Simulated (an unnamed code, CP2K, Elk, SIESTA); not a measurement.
# One structure in several programs: MoS₂ (P1, 6 atoms in the cell)

Self-consistent single point.

```
CELL_PARAMETERS angstrom
      3.18543     0.00000     0.00000
     -1.59272     2.75866     0.00000
      0.00000     0.00000    13.17839
ATOMIC_POSITIONS crystal
  Mo 0.00326 0.00244 0.25072
  Mo 0.00293 0.99844 0.74778
  S  0.32478 0.66588 0.36722
  S  0.66227 0.34144 0.63465
  S  0.66420 0.32552 0.86650
  S  0.34257 0.66629 0.13313
```

Shared settings, as the unnamed code writes them: kpoints.mp_grid.grid = 6 6 2; scf.occupations.method = fixed. Potentials and cutoffs stand in the table.

```json
[
 {"code": "CP2K", "model": "LDA (Pade form), GPW, DZVP-MOLOPT-SR-GTH basis, GTH-PADE potentials (GTH_POTENTIALS)", "pressure (GPa)": "-3.14", "largest force (eV/Å)": "1.295", "gap on the mesh (eV)": "0.950", "cutoff": "grid 500 Ry"},
 {"code": "SIESTA", "model": "LDA PW92, numerical atomic orbitals TZP, PseudoDojo LDA standard norm-conserving potentials (rewritten from UPF to PSML)", "pressure (GPa)": "-4.31", "largest force (eV/Å)": "1.313", "gap on the mesh (eV)": "0.928", "cutoff": "grid 300 Ry"},
 {"code": "Elk", "model": "LDA (PW92), all-electron FP-LAPW, Elk's shipped species files, default APW+lo basis", "pressure (GPa)": "–", "largest force (eV/Å)": "–", "gap on the mesh (eV)": "0.924", "cutoff": "rgkmax 7"},
 {"code": "unnamed code", "model": "LDA (PW92), PAW files made with PBE", "pressure (GPa)": "-3.98", "largest force (eV/Å)": "1.262", "gap on the mesh (eV)": "0.929", "cutoff": "default"}
]
```

Size of the force on each atom (eV/Å): Sizes of forces hide their directions.

```json
[
 {"code": "CP2K", "Mo1": "0.298", "Mo2": "1.295", "S3": "0.357", "S4": "1.080", "S5": "0.290", "S6": "0.241"},
 {"code": "SIESTA", "Mo1": "0.303", "Mo2": "1.313", "S3": "0.354", "S4": "1.069", "S5": "0.303", "S6": "0.244"},
 {"code": "unnamed code", "Mo1": "0.290", "Mo2": "1.262", "S3": "0.316", "S4": "0.891", "S5": "0.444", "S6": "0.340"}
]
```

A dash marks a value that a program does not give, or that is left out as unsure.

Gaps are read on the mesh.

The spread over the programs that give each value: pressure within 1.17 GPa; largest force within 0.051 eV/Å; gap on the mesh within 0.026 eV.

CP2K and SIESTA use small atom-centred bases, whose incompleteness enters pressures, forces and empty levels differently from a plane-wave cutoff. Elk treats all electrons, but the usual bases taken here (sphere radii, linearisation, local orbitals, empty states) were not tested for convergence, so the values are no reference for the others. The unnamed code's pressure is given at a fixed set of plane waves, as the other plane-wave codes print theirs; with its correction for the finite basis it is -3.94 GPa.

The starting cell comes from a database of computed structures (which also holds hypothetical and non-ambient phases and stackings), without a prior relaxation at this level. Its atoms were displaced at random from the sites of space group no. 194.

Keys are those of the unnamed code.
